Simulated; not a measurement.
A periodic model of amorphous hafnia (Hf$_{27}$O$_{54}$):

```xyz
81
Lattice="10.2732 -0.0760 0.1094 -0.0760 10.0193 0.1999 0.1094 0.1999 10.5406" Properties=species:S:1:pos:R:3 pbc="T T T"
Hf     9.5220     9.9493     6.4781
Hf     3.8822     0.3131     3.2480
Hf     0.6287     5.9953     7.5865
Hf     2.7229     7.6962     1.5764
Hf     3.2610     0.7110     6.3579
Hf     6.2449     8.7795     6.0147
Hf     9.7423     3.8810     5.2209
Hf     5.4684     5.6771     0.2262
Hf    -0.0249     9.0925     2.4591
Hf     4.9281     9.6217     9.2774
Hf     5.6452     2.0366     0.8197
Hf     5.9624     4.7274     5.4212
Hf     0.7986     2.4222     7.9442
Hf     9.6821     3.0639     1.2071
Hf     2.2689     1.0222     0.5121
Hf     8.0423     4.2087     8.8444
Hf     4.9621     2.9978     8.1588
Hf     4.1177     6.3706     7.8366
Hf     9.1581     6.3389     0.8152
Hf     7.5177     1.6754     3.6028
Hf     8.6144     0.5831    10.4229
Hf     1.6253     8.9316     8.8420
Hf     2.5299     5.6847     4.6371
Hf     8.8278     7.0692     4.7247
Hf     2.2605     4.9745    10.3518
Hf     6.4909     8.5527     2.2820
Hf     8.2264     7.8555     8.5815
O      6.4470    10.0958    10.7513
O      5.5446     6.8849     6.4521
O      5.0818     1.0724     7.4173
O      9.2240     2.9108     3.3512
O      4.5572     9.5470     5.2717
O      2.8626     1.3459     4.5569
O      6.9132     5.9608     9.1542
O      2.7805     2.3909     7.4246
O      2.4916     6.4002     6.5439
O      3.3944     8.9705     7.8549
O      9.6132     4.1743     7.3429
O      8.2690     8.0569     6.4744
O      3.4279     5.9142     1.0138
O      7.9757     5.2272     4.9244
O      6.5661     2.8784     9.5225
O      6.7896     3.8287     7.2426
O      4.8077     7.4902     9.5468
O      1.5678     2.9358     0.5257
O      4.4028     5.2659     4.2661
O      7.7799     0.4398     5.2003
O      8.8367    10.0820     8.4588
O      3.7886     1.6738     1.7675
O      4.4429     8.5213     2.3619
O      2.0219     9.7358     2.4253
O      6.9087     7.9554     4.1748
O      6.4572     8.8873     8.0803
O      9.2714     7.0618     2.7458
O      2.0342     7.0949     3.3456
O      5.4844     3.9320     1.1880
O      9.9909     8.9632     4.6004
O      9.3630     6.0725     9.1459
O      6.4089     2.9993     4.4488
O     10.0119     1.9889     6.2081
O      5.9436     0.6791     2.7188
O      9.4317     2.5572     9.6569
O      1.3216     0.1605     6.8337
O      1.3118     0.8659     9.2590
O      1.3293     4.1028     4.5533
O      7.7980     1.9290     1.3084
O      4.2775     1.6733     9.8457
O      2.0609     6.7597     9.0926
O      8.3285     4.4671     0.5916
O      1.4184     4.3101     8.5908
O      4.1770     4.7792     9.3459
O      0.0496     6.1035     5.5508
O      3.0854     9.3330    10.4826
O      6.7672     6.8169     1.3309
O      8.7319     8.4319    10.4357
O      0.0422     0.8591     1.0577
O      8.2837     9.5359     2.1805
O      0.7347     7.9283     0.8388
O      4.4390     4.5200     6.8522
O      0.0732     8.0483     7.7882
O      0.4494     5.1111     0.9700
```

These are PBE, scalar-relativistic without spin-orbit coupling (plane waves to 420 eV, PAW) values and carry that method's errors.

The cell was made by melting and quenching with the CHGNet potential and then relaxed with DFT. O atoms were pushed apart under 1.9 Å during the dynamics, to hinder bonds among them. The hot cell started wider than the set density and was brought back towards it in steps. It is the lowest in DFT energy of 4 quenches. It is a model cell: composition and starting density were chosen by hand, and all elements were melted together. No dispersion term was used. Its density started from a set value of 8.70 and ended at 8.70 g/cm³. The quench (nominally 240 K/ps over its main leg) was far faster than any real one, so the model tends to hold more defects than a real film. A cell of this size samples the disorder only roughly. The volume was held where the preparation left it and the shape relaxed, at a PBE pressure of -3.6 GPa (tension). Stress components on the final sampling reach 4.7 GPa. Cycles of charging lowered its energy after that relaxation.

Cut-offs for bonds: Hf-Hf 3.34 Å, Hf-O 2.86 Å, O-O 1.58 Å. Two cations that share two anions don't count as bonded, nor two that share one unless they lie closer than Hf-Hf 3.25 Å.

Q: Give the coordination numbers, mean bond lengths and angles.

A: 
The mean coordination of Hf by anions is 6.48 (1 with 5, 12 with 6, 14 with 7) and the mean coordination of O is 3.24 (6 with 2, 29 with 3, 19 with 4). The mean Hf-O bond is 2.174 Å (spread 0.150 Å, 175 counted) and the bond angle at Hf is mean 102.2°, spread 29.6°. The bond angle at O is mean 113.1°, spread 16.3°.

Q: List the pairs of like atoms that count as bonded by the rules above.

A: There are none by these rules.
